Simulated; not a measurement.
Consider a (11-20) superlattice of 6 layers of ZnSe and 4 of CdSe (both in the wurtzite type), in-plane lattice that of ZnSe; the cell holds Zn12Se20Cd8 (ZnSe held in this type, which need not be the stable form). Offsets are the edge of CdSe less that of ZnSe.

Calculation: PBE (plane waves to 420 eV, PAW). Scalar-relativistic, without spin–orbit coupling; PBE gaps are too small against experiment. Its k-point mesh 4×4×1, Fermi–Dirac width 0.01 eV.

Q: Predict its period, gap and band alignment.

A: 
- period: 21.67 Å
- in-plane lattice vector: 7.010 Å
- strain of bulk CdSe held on this lattice, in plane and along the normal: -7.65 and -7.10 %, then +9.16 %
- PBE gap of the superlattice over the mesh and listed points off it: 0.89 eV
- valence offset, CdSe less ZnSe (PBE): +0.09 eV
